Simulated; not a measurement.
System: antifluorite Li2Se. Method: B3LYP (VWN-RPA form) (PAW).

Run with plane-wave cutoff 520 eV, 8×8×8 k mesh, scalar-relativistic PAW data made under PBE.

Cell (relaxed at this level):

```
Li2Se
1.0
    0.00000     3.01209     3.01209
    3.01209     0.00000     3.01209
    3.01209     3.01209     0.00000
Li Se
2 1
Cartesian
  1.50605   1.50605   1.50605
  4.51814   4.51814   4.51814
  0.00000   0.00000   0.00000
```

Give the computed elastic constant C12, elastic constant C11, elastic constant C44, Young modulus and Poisson ratio.


- elastic constant C12 = 16.0 GPa
- elastic constant C11 = 69.2 GPa
- elastic constant C44 = 28.7 GPa
- Young modulus = 65.5 GPa
- Poisson ratio = 0.176

Elastic constants are with the ions relaxed.

Static lattice: no zero-point or thermal effects.

Computing time: around 70 core-minutes (rough).
